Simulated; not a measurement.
Base system: TiC in the rock salt structure (space group Fm-3m, No. 225; a = 4.3331 Å; relaxed with 0.1 eV smearing). Axes: x, y, z lie along the cube axes.

Computed with Kohn–Sham DFT with the PBE functional, run with PAW and 420 eV plane waves, no SOC.

For the base:

The volume per atom is 10.17 Å³.

Modification: tensile biaxial strain of 3.00 % in the plane normal to [001], as in epitaxy on a mismatched substrate; the out-of-plane cell vector and the atoms relax.

### Question
Estimate the effect on the in-plane stress.

### Answer
The mean in-plane stress (compression positive) comes out as -14.5 GPa.

### Question
What does the calculation give for the volume per atom after the change?

### Answer
The volume per atom rises by 0.48 Å³ to 10.65 Å³.

### Question
What does the calculation give for the energy relative to the base after the change?

### Answer
The energy grows by 30 meV/atom.

Stability against distortions was not tested. All final runs are without spin polarisation.
